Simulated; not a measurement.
## Short convergence ladders for NiSi2 (I4mm, 3 atoms in the cell)

```yaml
crystal:
  lattice:
    - [0.00000, 2.69688, 2.69688]
    - [2.69688, 0.00000, 2.69688]
    - [2.69688, 2.69688, 0.00000]
  atoms:
    - { symbol: Si, position: [0.25000, 0.25000, 0.25000] }
    - { symbol: Si, position: [0.75000, 0.75000, 0.75000] }
    - { symbol: Ni, position: [0.00927, 0.00927, 0.99073] }
```

Base method: PBE (plane waves, PAW).

Base settings: basis.ecutwfc = 30.9 Ry; kpoints.mp_grid.grid = 11 11 11; hamiltonian.xc = pbe; hamiltonian.pseudopotentials = {kind: paw} (the program's default PAW files); scf.occupations.method = gaussian; scf.occupations.width = 0.0073 Ry.

The count of work is k-points × plane waves × bands × iterations; it is no time. 

**The width of Fermi-Dirac smearing**

In this ladder: kpoints.mp_grid.grid = 18 18 18; scf.occupations.method = fermi_dirac.

Narrow widths need finer meshes than wide ones, so the last steps can hold mesh noise.

Only quantities that move along the ladder and can be compared are tabulated; pressure and forces are left out, as mesh noise rules them at narrow widths.

```tsv
scf.occupations.width	free energy less the last step's (meV/atom)	energy extrapolated to zero width less the last step's (meV/atom)
0.0735 Ry	-606.07	103.04
0.0367 Ry	-122.36	11.36
0.022 Ry	-41.14	0.58
0.0147 Ry	-17.66	0.02
0.0073 Ry	-3.42	0.08
0.0037 Ry	0.00	0.00
```

Widest scf.occupations.width that holds the energy extrapolated to zero width within 0.5 meV/atom of the last step, with all finer ones: 0.0147 Ry; the step before is off by 0.58 meV/atom.

Widest scf.occupations.width that holds the free energy within 5 meV/atom: not settled: the last two steps still differ by 3.4 meV/atom, over half the tolerance, so the ladder does not show it.

The extrapolation to zero width removes most of the smearing's effect on the energy.

**The width of Methfessel-Paxton smearing**

In this ladder: kpoints.mp_grid.grid = 18 18 18; scf.occupations.method = methfessel_paxton.

Narrow widths need finer meshes than wide ones, so the last steps can hold mesh noise.

Only quantities that move along the ladder and can be compared are tabulated; pressure and forces are left out, as mesh noise rules them at narrow widths.

```csv
scf.occupations.width,free energy less the last step's (meV/atom)
0.0735 Ry,2.65
0.0367 Ry,0.17
0.022 Ry,0.16
0.0147 Ry,0.07
0.0073 Ry,-0.01
0.0037 Ry,0.00
```

Widest scf.occupations.width that holds the free energy within 2 meV/atom of the last step, with all finer ones: 0.0367 Ry; the step before is off by 2.6 meV/atom.

**The mesh under tetrahedron occupations**

In this ladder: scf.occupations.method = tetrahedron; scf.occupations.width = default.

Only quantities that move along the ladder and can be compared are tabulated.

```csv
kpoints.mp_grid.grid,free energy less the last step's (meV/atom),pressure (GPa),largest difference of a force vector from the last step's (eV/Å),count of work / last
5 5 5,12.19,2.94,0.002,0.017
6 6 6,4.52,3.86,0.025,0.029
7 7 7,-0.08,4.19,0.033,0.039
8 8 8,-2.04,4.45,0.009,0.050
10 10 10,0.26,4.21,0.002,0.086
13 13 13,0.42,4.39,0.003,0.17
16 16 16,-0.26,4.44,0.001,0.30
20 20 20,0.09,4.51,0.000,0.54
25 25 25,0.00,4.54,0.000,1.0
```

Coarsest kpoints.mp_grid.grid that holds the free energy within 0.5 meV/atom of the last step, with all finer ones: 10 10 10, at 0.086 of the last step's count of work; the step before is off by 2.0 meV/atom.

Coarsest kpoints.mp_grid.grid that holds the forces within 0.005 eV/Å of the last step, with all finer ones: 10 10 10, at 0.086 of the last step's count of work; the step before is off by 0.009 eV/Å.

Coarsest kpoints.mp_grid.grid that holds the pressure within 0.5 GPa of the last step, with all finer ones: 7 7 7, at 0.039 of the last step's count of work; the step before is off by 0.68 GPa.

On the base run: the starting cell has typed, rounded lattice constants, without a prior relaxation at this level. Its lattice was rescaled by up to half a per cent. One atom was moved a little off its site on purpose. Spin polarisation is off. In the base run, with a pressure of about 5 GPa the cell is away from its equilibrium volume at this level. The program's pressure includes its estimate of the finite-basis (Pulay) stress.

Left out of this page: 4 runs of the series outside the window shown, repeating another row's setting, or not comparable.

Keys are those of the program.
